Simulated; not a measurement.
**BeTe, element substitutions**

Start from BeTe in the zinc blende structure (space group F-43m, No. 216; a = 5.6044 Å).

Each row replaces one element on all its sites; cell and atoms are relaxed.

Computed with DFT with PBEsol, PAW potentials and a 420 eV plane-wave cutoff, no spin-orbit coupling.

Base values:

| Item | Value |
|---|---|
| Lattice parameter a | 5.604 Å |

Task: The aim is a lattice parameter a between 7.070 Å and 7.551 Å. Which of these changes reaches it?
A. Be → Hg
B. Be → Mg
C. Te → Sb
D. Be → Sr

Result: D, Be → Sr. It gives 7.361 Å; Te → Sb gives 5.566 Å; Be → Hg gives 6.510 Å; Be → Mg gives 6.438 Å. Changes not listed may reach it too

No phonon test of stability was made. As relaxed here, SrTe and BeSb are hypothetical phases, not in the database extracts checked. The final runs are not spin-polarised. An odd electron count without spin: BeSb.
